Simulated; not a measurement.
SnO2: alloy series

The parent structure is SnO2 in the rutile structure (space group P4_2/mnm, No. 136; a = 4.828 Å, c = 3.238 Å).

The other end (x = 1) is PbO2 in the rutile structure (space group P4_2/mnm, No. 136): 14.82 Å³/atom, gap zero.

Pb replaces a fraction x of Sn; each row is one arrangement (x, atoms in the cell, starting space group or random), fully relaxed.

Method: PBE (PAW; 420 eV plane waves; no SOC), earlier PAW set.

```tsv
Pb fraction x	volume per atom (Å³/atom)
0	12.577
0.25 (Immm, 12 atoms)	?
0.5 (P2_1/c, 12 atoms)	13.619
0.5 (I4_1md, 12 atoms)	13.627
0.5 (Cmmm, 6 atoms)	13.653
0.75 (Immm, 12 atoms)	14.222
0.75 (Pmmm, 12 atoms)	14.238
0.75 (C2/m, 12 atoms)	14.214
1	14.823
```

Q: Fit V(x) = (1 − x) V(0) + x V(1) − b x(1 − x) with the ends held (b = 0 is Vegard's rule) to the rows shown and predict the withheld row.

A: Least squares on the printed values gives b = 0.24 Å³/atom, against 13.139 Å³/atom from the straight line alone (largest residual 0.022 Å³/atom); this predicts 13.093 Å³/atom, and the run gives 13.092 Å³/atom, in agreement.

Each cell is one ordered arrangement of few atoms, which overstates ordering effects compared with a random alloy. Spin-orbit coupling, missing from the scalar runs, can matter with Pb. Stability against distortions was not tested. All final runs are without spin polarisation. Gaps under 0.05 eV, about the width of the smearing, are given as zero. The zero or small gap of Sn3PbO8, PbO2, SnPbO4 and SnPb3O8 can change with the level of theory.
